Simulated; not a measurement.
Subject: the energy of one crystal packing of naphthalene (C10H8, written H4C5 below) over another. The value is E(A) − E(B), in meV per atom.

A: H4C5 (P-1), 18 atoms in the cell; this is a structure built by hand that this text hasn't matched to a measured one, k-point mesh 7×7×5 on the run's own vectors.
```
CELL_PARAMETERS angstrom
      4.57309    -0.12548     0.14368
      1.01381     5.79207     0.33340
      0.34273     2.40446     6.75524
ATOMIC_POSITIONS crystal
  C  0.25874 0.81516 0.33742
  C  0.32605 0.06185 0.24284
  C  0.21640 0.21311 0.05434
  C  0.03355 0.12527 0.95225
  C  0.91619 0.27667 0.75831
  C  0.74126 0.18484 0.66258
  C  0.67395 0.93815 0.75716
  C  0.78360 0.78689 0.94566
  C  0.96645 0.87473 0.04775
  C  0.08381 0.72333 0.24169
  H  0.34878 0.69632 0.48599
  H  0.46979 0.13052 0.31817
  H  0.27048 0.40252 0.98010
  H  0.96569 0.46775 0.68674
  H  0.65122 0.30368 0.51401
  H  0.53021 0.86948 0.68183
  H  0.72952 0.59748 0.01990
  H  0.03431 0.53225 0.31326
```

B: H4C5 (P2₁/c), 36 atoms in the cell, k-point mesh 6×5×5 on the run's own vectors.
```yaml
crystal:
  lattice:
    - [0.00000, -5.90139, 0.00000]
    - [-7.86657, 0.00000, 0.01168]
    - [3.35294, 0.00000, -7.33133]
  atoms:
    - { symbol: C, position: [0.80747, 0.25713, 0.26867] }
    - { symbol: C, position: [0.01848, 0.33060, 0.24624] }
    - { symbol: C, position: [0.16452, 0.22306, 0.10906] }
    - { symbol: C, position: [0.10698, 0.03712, 0.98874] }
    - { symbol: C, position: [0.25402, 0.92275, 0.84687] }
    - { symbol: C, position: [0.19253, 0.74287, 0.73133] }
    - { symbol: C, position: [0.98152, 0.66940, 0.75376] }
    - { symbol: C, position: [0.83548, 0.77694, 0.89094] }
    - { symbol: C, position: [0.89302, 0.96288, 0.01126] }
    - { symbol: C, position: [0.74598, 0.07725, 0.15313] }
    - { symbol: H, position: [0.69320, 0.34270, 0.37798] }
    - { symbol: H, position: [0.06621, 0.47292, 0.33780] }
    - { symbol: H, position: [0.32735, 0.27866, 0.09132] }
    - { symbol: H, position: [0.41628, 0.97966, 0.83003] }
    - { symbol: H, position: [0.30680, 0.65730, 0.62202] }
    - { symbol: H, position: [0.93379, 0.52708, 0.66220] }
    - { symbol: H, position: [0.67265, 0.72134, 0.90868] }
    - { symbol: H, position: [0.58372, 0.02034, 0.16997] }
    - { symbol: C, position: [0.30747, 0.74287, 0.23133] }
    - { symbol: C, position: [0.51848, 0.66940, 0.25376] }
    - { symbol: C, position: [0.66452, 0.77694, 0.39094] }
    - { symbol: C, position: [0.60698, 0.96288, 0.51126] }
    - { symbol: C, position: [0.75402, 0.07725, 0.65313] }
    - { symbol: C, position: [0.69253, 0.25713, 0.76867] }
    - { symbol: C, position: [0.48152, 0.33060, 0.74624] }
    - { symbol: C, position: [0.33548, 0.22306, 0.60906] }
    - { symbol: C, position: [0.39302, 0.03712, 0.48874] }
    - { symbol: C, position: [0.24598, 0.92275, 0.34687] }
    - { symbol: H, position: [0.19320, 0.65730, 0.12202] }
    - { symbol: H, position: [0.56621, 0.52708, 0.16220] }
    - { symbol: H, position: [0.82735, 0.72134, 0.40868] }
    - { symbol: H, position: [0.91628, 0.02034, 0.66997] }
    - { symbol: H, position: [0.80680, 0.34270, 0.87798] }
    - { symbol: H, position: [0.43379, 0.47292, 0.83780] }
    - { symbol: H, position: [0.17265, 0.27866, 0.59132] }
    - { symbol: H, position: [0.08372, 0.97966, 0.33003] }
```

Plane-wave PAW calculations with the program, its default PAW set, cutoff 420 eV, 500 eV for r2SCAN. The structures are at rest with PBE+D3(BJ); other levels are single points on them. HSE06 runs on coarser k-point meshes, mended by the PBE difference between the two meshes. Neutral cells; Fermi-Dirac smearing of at most 0.05 eV in the solids, energies taken to zero width. The lattices are those relaxed with PBE+D3(BJ), so at other levels the solids can be strained, which adds to the spread. Larger cells are relaxed from a start prepared with the learned potential CHGNet, on a coarser mesh till forces fall under 0.03 eV/Å, which some starts already meet. A dispersion term (D3(BJ), or D4 for r2SCAN) was computed beside these levels and is taken off wherever the name lacks it. No zero-point or thermal terms. Cells are local rest points, mostly with their start's symmetry.

What value does r2SCAN give?

6 meV/atom for A less B, so H4C5 (P2₁/c) (B) lies lower.

What do the other levels give, and how wide is the spread?


| Method | value (meV/atom) | less r2SCAN |
|---|---|---|
| PBE | 4 | -2 |
| PBE+D3(BJ) | 7 | 1 |
| HSE06 | 5 | -1 |

The levels span 3 meV/atom, which is not small beside the value itself. All of them put B lower, and the D3(BJ) term raises PBE's value from 4 to 7 meV/atom, so dispersion matters for the packing of these molecules.
